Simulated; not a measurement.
# HfGeSe (P4/nmm, No. 129, 6 atoms in the cell; start mp-7917)

Computed with LDA (PAW).

Numerical settings: plane-wave cutoff 520 eV, 16×16×8 k mesh (along the axes of the cell as run), Fermi–Dirac smearing 0.05 eV, scalar-relativistic PAW data made under PBE.

Cell (relaxed at this level):

```
HfGeSe
1.0
    3.64200     0.00000     0.00000
    0.00000     3.64200     0.00000
    0.00000     0.00000     8.07391
Hf Ge Se
2 2 2
Direct
  0.00000   0.50000   0.73743
  0.50000   0.00000   0.26257
  0.00000   0.00000   0.00000
  0.50000   0.50000   0.00000
  0.50000   0.00000   0.61891
  0.00000   0.50000   0.38109
```

```yaml
band_gap: zero (no gap)
bulk modulus B0: 130 GPa
```

Note: the relaxation could not lower the start's symmetry, so the cell can be a saddle point above a distorted one; the bulk modulus is −V dP/dV from two relaxed cells at ±2 % in volume.

Spin–orbit coupling is not included; it can open a gap where bands touch, and shift volumes and moduli.

Static lattice: no zero-point or thermal effects.

Computing time: about 14 core-minutes (a rough figure).

A start named mp-… is a Materials Project structure, which need not be a measured phase.
